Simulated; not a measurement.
Input:

```yaml
crystal:
  lattice:
    - [4.50081, 0.00000, 0.00000]
    - [-2.25040, 3.89781, 0.00000]
    - [0.00000, 0.00000, 7.46866]
  atoms:
    - { symbol: Ba, position: [0.66667, 0.33333, 0.75000] }
    - { symbol: Ba, position: [0.33333, 0.66667, 0.25000] }
    - { symbol: F, position: [0.33333, 0.66667, 0.89849] }
    - { symbol: F, position: [0.66667, 0.33333, 0.10151] }
    - { symbol: F, position: [0.66667, 0.33333, 0.39849] }
    - { symbol: F, position: [0.33333, 0.66667, 0.60151] }
    - { symbol: F, position: [0.00000, 0.00000, 0.25000] }
    - { symbol: F, position: [0.00000, 0.00000, 0.75000] }
```

Spin-polarised, with starting moments of sign Ba0 Ba0 F+ F+ F+ F+ F+ F+.

The values are results of PBEsol/PAW, no SOC, not measurements. Settings: 12×12×7 k-points, 0.05 eV Fermi–Dirac smearing.

Question: Predict the largest site moment.

Answer: 0.37 μB.

Question: Predict the space group.

Answer: P6_3/mmc (No. 194).

Other magnetic orders, which the real material may have, were not ruled out. Whether these cells are dynamically stable was not tested. The cell was made from LaF3 by this change: La → Ba; the result is a hypothetical phase, not in the database extracts checked.
